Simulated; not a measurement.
# What tensor shear ε_xy = +1.71 % does to Ta

Consider Ta in the bcc (W type) structure (space group Im-3m, No. 229; a = 3.320 Å; relaxed with 0.1 eV smearing). Axes: x, y, z lie along the cube axes.

It is then changed as follows: a pure shear with ε_xy = ε_yx = 0.0171; the atoms relax in the strained cell.

The values are results of PBE, no spin-orbit coupling, not measurements. Γ-centred 28×28×28 mesh, Fermi–Dirac width 0.1 eV.

The volume per atom stays 18.30 Å³ and the space group goes from Im-3m (No. 229) to Fmmm (No. 69). The shortest interatomic distance decreases by 0.033 Å (2.876 Å → 2.843 Å) and the energy rises by 4.8 meV/atom. The band gap is still zero and the stress (xx, yy, zz, yz, xz, xy; compression positive) amounts to (0.1, 0.1, 0.2, 0.0, 0.0, -2.4) GPa.

Final structure:

```yaml
crystal:
  lattice:
    - [-1.63184, 1.63184, 1.66023]
    - [1.63184, -1.63184, 1.66023]
    - [1.68862, 1.68862, -1.66023]
  atoms:
    - { symbol: Ta, position: [0.00000, 0.00000, 0.00000] }
```

Whether these cells are dynamically stable was not tested. The final runs are not spin-polarised.
